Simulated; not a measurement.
# Step by step: formation energy of ZnS (P6₃/mmc) from the elements

This concerns the formation energy of ZnS (P6₃/mmc) from the elements. Reaction: S (Fddd) + Zn (hcp) → ZnS (P6₃/mmc). Negative: the products are lower in energy. The value is per atom of the solid.

ZnS (P6₃/mmc), 4 atoms in the cell. Conventional cell: a = b = 3.959 Å, c = 5.706 Å, α = β = 90.00°, γ = 120.00°.

Setting: static, neutral cells (PAW) whose structures rest at the PBE+D3(BJ) level. The program runs with its default PAW set. Other levels take these structures. The lattices are those relaxed with PBE+D3(BJ), so at other levels the solids can be strained. Larger cells are relaxed from a start prepared with the learned potential CHGNet, on a coarser mesh till forces fall under 0.03 eV/Å, which some starts already meet. A dispersion term (D3(BJ), or D4 for r2SCAN) was computed beside these levels and is taken off wherever the name lacks it.

Total energies of the cells in eV, at zero smearing width. They compare only within one column; the weights balance every element.

```json
[
 {"cell": "ZnS (P6₃/mmc)", "atoms": "4", "weight": "+16", "PBE": "-8444.76178"},
 {"cell": "S (Fddd)", "atoms": "32", "weight": "−1", "PBE": "-28864.72933"},
 {"cell": "Zn (hcp)", "atoms": "2", "weight": "−16", "PBE": "-6638.03352"}
]
```

PBE: 16 × (-8444.76178) − (-28864.72933) − 16 × (-6638.03352) = -42.923 eV; dividing by 64 atoms gives -0.67 eV/atom.

What follows from the PBE value: A formula unit of ZnS has 2 atoms, so it forms with -0.6707 × 2 = -1.341 eV, or -129.4 kJ/mol at 96.485 kJ/mol per eV.
